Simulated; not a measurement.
Data:

```yaml
crystal:
  lattice:
    - [0.00000, 2.87052, 3.04018]
    - [2.87052, 0.00000, 3.04018]
    - [2.87052, 2.87052, 0.00000]
  atoms:
    - { symbol: Hg, position: [0.00000, 0.00000, 0.00000] }
    - { symbol: S, position: [0.25000, 0.25000, 0.25000] }
```

Calculation: PBEsol, rigid bands (plane waves, PAW, scalar-relativistic). Condition of this run: biaxial stress xx = yy = 1 GPa (compression positive) (the target of the relaxation). How the cell was made: cell and atoms relaxed with PBEsol, then loaded as said.

Q: Is this a good metal at this level?

A: No. No gap is resolved, and few carriers conduct, as in a semimetal or a zero-gap semiconductor. N(E_F) = 0.0138 states/eV a cell at 300 K and the Drude plasma energy along the best axis is 0.26 eV, against 9 to 13 eV for Cu, Ag and Al at such levels.

Spin-orbit coupling is left out; it can open or close a small gap.
